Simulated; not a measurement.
```
CELL_PARAMETERS angstrom
      3.07035     0.00000     0.00000
      0.00000     3.07035     0.00000
      1.53518    -1.53518     2.16441
ATOMIC_POSITIONS crystal
  C  0.00000 0.00000 0.00000
  Ti 0.50000 0.50000 0.00000
```

This is rock-salt TiC held under a small biaxial tensile strain in the xy plane, with the cell height along z relaxed. No spin polarisation.

All numbers come from PBE (plane waves to 420 eV, PAW, no spin-orbit coupling). Settings: 23×23×23 k-points, 0.1 eV Fermi–Dirac smearing.

Predict the pressure, band gap and space group.

The pressure comes out as -0.8 GPa, the band gap comes out as zero and the space group comes out as I4/mmm (No. 139).

No symmetry-breaking start was tried, so stability is untested. The negative pressure comes from the in-plane tension, and the strain lowers the symmetry from the cubic Fm-3m of unstrained TiC.

The program is a code for electronic structure.
